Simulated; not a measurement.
**A series of runs on the (100) slab of AgI (cut from a parent of space group no. 186; 8 atoms in the cell)**

```xyz
8
Lattice="4.5659 0.0000 0.0000 0.0000 7.4024 0.0000 0.0000 0.0000 19.3792" Properties=species:S:1:pos:R:3 pbc="T T T"
Ag     2.2829     0.0073     7.0000
Ag     0.0000     3.7085     8.3448
Ag     0.0000     0.0073    11.0344
Ag     2.2829     3.7085    12.3792
I      2.2829     2.8049     7.0000
I      0.0000     6.5062     8.3448
I      0.0000     2.8049    11.0344
I      2.2829     6.5062    12.3792
```

Base run A: the program with PBE, PAW files, self-consistent single point.

Its settings: basis.ecutwfc = 420 eV; kpoints.mp_grid.grid = 3 2 1; hamiltonian.xc = pbe; hamiltonian.pseudopotentials = {kind: paw} (the program's default PAW files); scf.occupations.method = cold; scf.occupations.width = 0.272 eV; efield.axis = 3; efield.dipole_correction = true.

The starting cell comes from a database of computed structures (which also holds hypothetical and non-ambient phases and stackings), without a prior relaxation at this level. The slab is cut from that crystal, and its faces are unrelaxed. Its lattice was rescaled in the plane by a random factor within 2.5 % of one. Spin-orbit coupling is off. Spin polarisation is off, though cut faces can carry moments; a gap of a slab can lie between surface states.

ΔF is the free energy per atom less that of run A. 

The k-points are counted after reduction by symmetry. The meshes of runs B to G are too coarse for so small a cell. Run A's mesh isn't converged either: shifting it (runs H and I) lowers the free energy by about 19 meV/atom, so ΔF is no error against a converged value. The shifted meshes (runs C, E, G, H, I) miss Γ, where run A has its band edges, so their larger gaps come from the sampling and not from a change of the slab.

Run A gave: largest force (eV/Å) 0.401; gap on the mesh (eV) 1.486; k-points 4.

Runs:
- B: kpoints.mp_grid.grid: 3 2 1 → 1 1 1; width narrowed by the program to 0.1640 eV
- C: kpoints.mp_grid.grid: 3 2 1 → 1 1 1; kpoints.mp_grid.shift: default → 0.5 0.5 0
- D: kpoints.mp_grid.grid: 3 2 1 → 2 1 1; width narrowed by the program to 0.1800 eV
- E: kpoints.mp_grid.grid: 3 2 1 → 2 1 1; kpoints.mp_grid.shift: default → 0.5 0.5 0
- F: kpoints.mp_grid.grid: 3 2 1 → 2 2 1; width narrowed by the program to 0.1840 eV
- G: kpoints.mp_grid.grid: 3 2 1 → 2 2 1; kpoints.mp_grid.shift: default → 0.5 0.5 0
- H: kpoints.mp_grid.shift: default → 0.5 0.5 0
- I: kpoints.mp_grid.shift: default → 0.5 0 0

What does run F change against A?

The free energy rises by 45.9 meV/atom, the largest force goes from 0.401 to 0.430 eV/Å and the gap on the mesh goes from 1.486 to 1.470 eV.

What does run G change against A?

The free energy drops by 58.6 meV/atom, the largest force goes from 0.401 to 0.445 eV/Å and the gap on the mesh goes from 1.486 to 3.070 eV.

```tsv
run	ΔF (meV/atom)	largest force (eV/Å)	gap on the mesh (eV)	k-points
A	0.00	0.401	1.486	4
B	651.5	1.810	1.376	1
C	-420.8	1.299	3.812	1
D	9.9	0.443	1.478	2
E	-20.0	0.564	3.653	1
F	45.9	0.430	1.470	4
G	-58.6	0.445	3.070	1
H	-18.7	0.412	2.719	2
I	-18.9	0.415	2.270	4
```

Keys are those of the program.
